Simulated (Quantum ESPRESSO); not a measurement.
**Several settings converged on Hf (P-3m1, 2 atoms in the cell)**

```
Hf
1.0
    1.60298    -2.77643     0.00000
    1.60298     2.77643     0.00000
    0.00000     0.00000     5.07525
Hf
2
Direct
  0.33333   0.66667   0.25985
  0.66667   0.33333   0.75000
```

Base method: PBE, PseudoDojo standard norm-conserving (PBE) pseudopotentials (plane waves; Quantum ESPRESSO).

Base settings: ecutwfc = 60 Ry; occupations = smearing; smearing = fermi-dirac; degauss = 0.0073499 Ry; potentials = {Hf: Hf.upf}; K_POINTS = automatic 8 8 5 0 0 0; conv_thr = 1e-10 Ry.

The count of work is k-points × plane waves × bands × iterations; it is no time. Core times come from one kind of shared machine, to one figure; runs under 30 s give none.

**The k-point mesh at a smearing width of 0.02 eV**

In this ladder: degauss = 0.00147 Ry.

Only quantities that move along the ladder and can be compared are tabulated.

| K_POINTS | free energy less the last step's (meV/atom) | pressure (GPa) | largest difference of a force vector from the last step's (eV/Å) | count of work / last | core time / last (rough) |
|---|---|---|---|---|---|
| automatic 4 4 3 0 0 0 | 26.89 | 0.25 | 0.003 | 0.023 | – |
| automatic 5 5 3 0 0 0 | 3.54 | -0.61 | 0.023 | 0.031 | – |
| automatic 6 6 4 0 0 0 | 16.29 | 0.15 | 0.048 | 0.061 | – |
| automatic 9 9 5 0 0 0 | -1.78 | -0.29 | 0.011 | 0.13 | 0.2 |
| automatic 13 13 7 0 0 0 | 0.28 | -0.07 | 0.016 | 0.32 | 0.3 |
| automatic 19 19 11 0 0 0 | 0.00 | -0.13 | 0.000 | 1.0 | 1 |

Coarsest K_POINTS that holds the forces within 0.02 eV/Å: not settled: the last two steps still differ by 0.016 eV/Å, over half the tolerance, so the ladder does not show it.

Coarsest K_POINTS that holds the pressure within 0.2 GPa of the last step, with all finer ones: automatic 9 9 5 0 0 0, at 0.13 of the last step's count of work and about 0.2 of the last step's time; the step before is off by 0.28 GPa.

Coarsest K_POINTS that holds the free energy within 1 meV/atom of the last step, with all finer ones: automatic 13 13 7 0 0 0, at 0.32 of the last step's count of work and about 0.3 of the last step's time; the step before is off by 1.8 meV/atom.

**The mesh under tetrahedron occupations**

In this ladder: occupations = tetrahedra_opt; smearing = default; degauss = default.

Only quantities that move along the ladder and can be compared are tabulated.

```tsv
K_POINTS	free energy less the last step's (meV/atom)	pressure (GPa)	largest difference of a force vector from the last step's (eV/Å)	count of work / last	core time / last (rough)
automatic 5 5 3 0 0 0	9.06	-0.46	0.017	0.021	–
automatic 6 6 4 0 0 0	17.56	-0.12	0.016	0.066	–
automatic 8 8 4 0 0 0	6.31	-0.17	0.025	0.062	0.07
automatic 12 12 7 0 0 0	1.96	-0.11	0.002	0.31	0.3
automatic 22 22 12 0 0 0	0.00	-0.11	0.000	1.0	1
```

Coarsest K_POINTS that holds the pressure within 0.2 GPa of the last step, with all finer ones: automatic 6 6 4 0 0 0, at 0.066 of the last step's count of work; the step before is off by 0.35 GPa.

Coarsest K_POINTS that holds the free energy within 5 meV/atom of the last step, with all finer ones: automatic 12 12 7 0 0 0, at 0.31 of the last step's count of work and about 0.3 of the last step's time; the step before is off by 6.3 meV/atom.

Coarsest K_POINTS that holds the forces within 0.005 eV/Å of the last step, with all finer ones: automatic 12 12 7 0 0 0, at 0.31 of the last step's count of work and about 0.3 of the last step's time; the step before is off by 0.025 eV/Å.

On the base run: the starting cell has typed, rounded lattice constants, without a prior relaxation at this level. Its lattice was rescaled by up to half a per cent. One atom was moved a little off its site on purpose.
